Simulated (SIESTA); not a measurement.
SIESTA run on NiSi₂ (P1, 6 atoms in the cell): self-consistent single point.

Computed with GGA PBE, numerical atomic orbitals DZP, PseudoDojo PBE standard norm-conserving potentials (rewritten from UPF to PSML) (SIESTA 5.4.2).

The change in words: 1 x 1 x 2 supercell, mesh divided and rounded up; kgrid.MonkhorstPack: 7 7 7 → 7 7 4. Reference geometry:
```
CELL_PARAMETERS angstrom
      0.00000     2.70500     2.70500
      2.70500     0.00000     2.70500
      2.70500     2.70500     0.00000
ATOMIC_POSITIONS crystal
  Si 0.26047 0.26246 0.24508
  Si 0.71835 0.75347 0.78453
  Ni 0.02118 0.98407 0.97038
```

Reference input (self-consistent single point, DFT, GGA PBE, numerical atomic orbitals DZP, PseudoDojo PBE standard norm-conserving potentials (rewritten from UPF to PSML)): XC.functional = GGA; XC.authors = PBE; potentials = PseudoDojo PBE standard; PAO.BasisSize = DZP; PAO.EnergyShift = 0.005 Ry; MeshCutoff = 300 Ry; kgrid.MonkhorstPack = 7 7 7; OccupationFunction = MP; OccupationMPOrder = 0; ElectronicTemperature = 100 meV; MaxSCFIterations = 150; SCF.Mixer.Method = Pulay. This run's input differs from it in these lines:

```diff
@@ -4,3 +4,3 @@
 
-NumberOfAtoms                3
+NumberOfAtoms                6
 NumberOfSpecies              2
@@ -14,3 +14,3 @@
      0.707106723    0.000000000    0.707106723
-     0.707106723    0.707106723    0.000000000
+     1.414213446    1.414213446    0.000000000
 %endblock LatticeVectors
@@ -18,5 +18,8 @@
 %block AtomicCoordinatesAndAtomicSpecies
-     2.594432653    2.584224569    2.673050740  1
+     2.594427541    2.584219458    2.673050740  1
+     7.706136708    7.695928625    2.673050740  1
      7.861808699    7.682316143    7.523505563  1
-    -0.232823017   -0.043122379    0.026862032  2
+    12.973517866   12.794025310    7.523505563  1
+    -0.232828129   -0.043127490    0.026862032  2
+     4.878881038    5.068581677    0.026862032  2
 %endblock AtomicCoordinatesAndAtomicSpecies
@@ -31,3 +34,3 @@
     0   7   0  0.0
-    0   0   7  0.0
+    0   0   4  0.0
 %endblock kgrid.MonkhorstPack
```

Output (repeated stretches shortened):

```
        iscf     Eharris(eV)        E_KS(eV)     FreeEng(eV)     dDmax    Ef(eV) dHmax(eV)
   scf:    1    -9487.289563    -9567.531641    -9567.538387  1.436170 -3.289386 24.409220
   scf:    2    -9535.403023    -9580.758856    -9580.769499  0.403947 -5.218391 16.354455
   scf:    3    -9596.012258    -9591.571244    -9591.580050  0.174122 -4.618660  2.522294
   scf:    4    -9580.183988    -9588.464371    -9588.470684  0.093257 -4.060936  9.003641
   scf:    5    -9591.070772    -9591.848073    -9591.856821  0.084854 -4.580324  1.583588
   [... 2 lines left out ...]
   scf:    8    -9591.958753    -9591.958757    -9591.966831  0.000205 -4.492300  0.028068
   scf:    9    -9591.958790    -9591.958777    -9591.966854  0.000093 -4.492985  0.014707
   scf:   10    -9591.958780    -9591.958778    -9591.966856  0.000032 -4.493051  0.012407
   scf:   11    -9591.958779    -9591.958781    -9591.966862  0.000085 -4.493685  0.000515
SCF Convergence by DM+H criterion
max |DM_out - DM_in|         :     0.0000851403
max |H_out - H_in|      (eV) :     0.0005150703
SCF cycle converged after 11 iterations

Using DM_out to compute the final energy and forces

siesta: E_KS(eV) =            -9591.9588

siesta: E_KS - E_eggbox =     -9591.9588

siesta: Atomic forces (eV/Ang):
     1   -0.504868   -0.052116   -0.629247
     2   -0.504868   -0.052116   -0.629247
     3   -1.418260    0.222597    0.889775
     4   -1.418260    0.222597    0.889775
     5    1.926863   -0.169173   -0.265399
     6    1.926863   -0.169172   -0.265398
   Tot    0.007470    0.002618   -0.009741
   Max    1.926863
   Res    0.901735    sqrt( Sum f_i^2 / 3N )
   Max    1.926863    constrained

   [... lines left out ...]
siesta: FreeEng =     -9591.966862
siesta: Cell volume =         79.170210 Ang**3
siesta:          58.19404240        103.32459374  kBar
   [... lines left out ...]
              0.437   1.796   1.785   1.987   1.794   1.986  -0.136  -0.133

             -0.191  -0.136  -0.189

mulliken: Qtot =       52.000

Mulliken Atomic Populations:
Atom #   charge [q] valence [e]  Species
     1    -0.197911    4.197911  Si
     2    -0.197911    4.197911  Si
     3    -0.215581    4.215581  Si
     4    -0.215581    4.215581  Si
     5     0.413492   17.586508  Ni
     6     0.413492   17.586508  Ni
 Total     0.000000
```

The run converged in 11 iterations. Against the reference run the free energy goes up by 2.1 meV/atom, the pressure goes from 5.94 to 5.82 GPa and the largest force hardly changes (1.949 to 1.952 eV/Å). Both cells describe the same crystal, so these differences are k-point sampling errors, not an effect of the supercell: halving 7 and rounding up to 4 doesn't give an equivalent mesh.

The starting cell has typed, rounded lattice constants, without a prior relaxation at this level. Its atoms were displaced at random from the sites of space group no. 225. Spin polarisation is off. Values carry the incompleteness of an atom-centred basis. With a pressure of about 6 GPa the cell is away from its equilibrium volume at this level. Forces in this geometry exceed 1 eV/Å.

Cost on one core of a shared machine: roughly 2 min.
